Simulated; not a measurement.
Checking a run of the unnamed code on a sheet of TaS2 (3 atoms in the cell). The aim is a self-consistent single point with DFT, PBE, plane waves, PAW files.

Cell that was meant: a = 3.5918 Å, b = 3.5918 Å, c = 16.9203 Å, α = 90.00°, β = 90.00°, γ = 120.00°.

Part of the input:

Unnamed-code input:
```yaml
basis:
  ecutwfc: 30.9 Ry
kpoints:
  mp_grid: { grid: [1, 1, 1] }
hamiltonian:
  xc: pbe
  pseudopotentials: { paw: { folder: ./paw }, kind: paw }
```

The program printed (abridged):

```
WARN dft: RAYON_NUM_THREADS=1 ignored (pool sized by the plan → 1); use --threads N
Pseudopotentials: kind: paw
   [... lines left out ...]
Bands: 17, of which v1, the nominal top of the filled ones, is band 13 counted from 1 (12 counted from 0)
Symmetry: 1 space group operations
Space group: P1 (ITA 1), of the structure as read, at distance tolerance 5.7e-5 Å
k-points: 1
Initial density: superposition of atomic densities (neutral atoms: chi_scale 0, normalization atom)
Initial wavefunctions: pseudopotential atomic-orbital guess
Eigensolver: davidson
Functional: x = pbe(κ = 0.804, μ = 0.2195149727645171), c = pbe(β = 0.06672455060314922)
SCF iter   1: F=—  HF=-11734.816307 eV  |F-HF|=—  |Δ(HF+E_count)|=         —  Δρ=4.70e-2  dr2=5.76e0  ethr=3.10e-3  ⟨swp⟩=7.0  Hψ=96  notcnv=0
all-band conjugate gradients solve this SCF's bands
preconditioner: auto → LDOS
SCF iter   2: F=—  HF=-11733.634623 eV  |F-HF|=—  |Δ(HF+E_count)|=    1.18e0  S|Δr|=    0.00e0  Δρ=4.91e-2  dr2=3.80e0  ethr=3.10e-3  ⟨swp⟩=4.0  Hψ=55  notcnv=0
   [... lines left out ...]
SCF iter  15: F=—  HF=-11733.207243 eV  |F-HF|=—  |Δ(HF+E_count)|=   2.08e-6  S|Δr|=    0.00e0  Δρ=2.19e-5  dr2=7.14e-7  ethr=2.12e-8  ⟨swp⟩=2.0  Hψ=27  notcnv=0
SCF iter  16: F=—  HF=-11733.207244 eV  |F-HF|=—  |Δ(HF+E_count)|=   3.67e-7  S|Δr|=    0.00e0  Δρ=1.45e-5  dr2=2.57e-7  ethr=2.85e-9  ⟨swp⟩=3.0  Hψ=28  notcnv=0
SCF iter  17: F=-11733.207244 eV  HF=-11733.207244 eV  |F-HF|=5.71e-8  |Δ(HF+E_count)|=   1.07e-7  S|Δr|=    0.00e0  Δρ=3.58e-6  dr2=1.74e-8  ethr=4.00e-10  ⟨swp⟩=8.0  Hψ=84  notcnv=0
SCF 1 converged in 17 iterations: F = -11733.207244 eV  dr2 = 1.74e-8
Stability not checked (fill_not_monotonic)
Free energy (F): -11733.207244 eV
Internal energy: -11733.152900 eV  (E = F + TS)
E sigma→0 (E₀):  -11733.193658 eV
Entropy (-TS):   -0.054344 eV (-18.115 meV/atom)
Fermi energy:    -0.463847 eV
--- Forces (eV/Å), atoms counted from 1 ---
  atom   1  Ta     0.84395729     2.58887836    -0.06591587
  atom   2  S     -0.65338445    -1.31005076    -3.16777678
  atom   3  S     -0.19059247    -1.27881669     3.23366037
--- Stress (GPa, compression-positive) ---
        7.656584       0.727668      -0.541185
        0.727668       7.890776       0.023505
       -0.541185       0.023504      -7.767518
  P = ⅓ Tr σ = 2.5933 GPa (25.933 kbar)
  The stress holds the Pulay correction. Without it, at fixed plane waves, as pw.x and ABINIT print it: P = 2.5859 GPa
```

Can these results be used? Check the input.

The run is not sound. The fault is a single k-point for a small metallic cell. One k-point cannot sample the Fermi surface of a small cell. To fix it, use a converged k-point mesh. The run converged in 17 iterations without an error; against the sound input the free energy rises by 2.33 eV/atom and the largest force goes from 0.517 to 3.490 eV/Å.

The sound input it was made from differs as follows (other fixes are possible):
```diff
-  mp_grid: { grid: [1, 1, 1] }
+  mp_grid: { grid: [9, 9, 1] }
```

With that input, the run converged in 9 iterations: free energy E − TS (on the zero of these files) -11740.1885 eV; Fermi level (on the code's own zero) -0.38 eV; pressure averaged over the cell with its vacuum -1.96 GPa; largest force (vector length) 0.517 eV/Å (DFT, PBE, plane waves, PAW files).

On the sound input: the starting cell was generated: these elements placed on a structure prototype, without a prior relaxation; it need not be a known phase or ordering of this composition. Its atoms were displaced at random. Spin-orbit coupling is off. Spin polarisation is off; with an odd number of electrons in the cell that forces a metal, and a magnetic state may lie lower.
